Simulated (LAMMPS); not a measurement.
Twist boundaries about [110] in Ni (fcc) at 0 K, each the lowest of many starting structures.

All values are model results, not measurements: classical force field (static), pair style eam/alloy, file NiAlH_jea.eam.alloy (LAMMPS).

```tsv
rotation (°)	energy	Σ	excess volume	plane
38.9	1.20 J/m²	9	0.39 Å	(110)
70.5	0.929 J/m²	3	0.23 Å	(110)
109	0.930 J/m²	3	0.23 Å	(110)
141	1.20 J/m²	9	0.39 Å	(110)
```

Caution (row 141): the lowest energy was reached by under three starts, so a lower structure may have been missed.
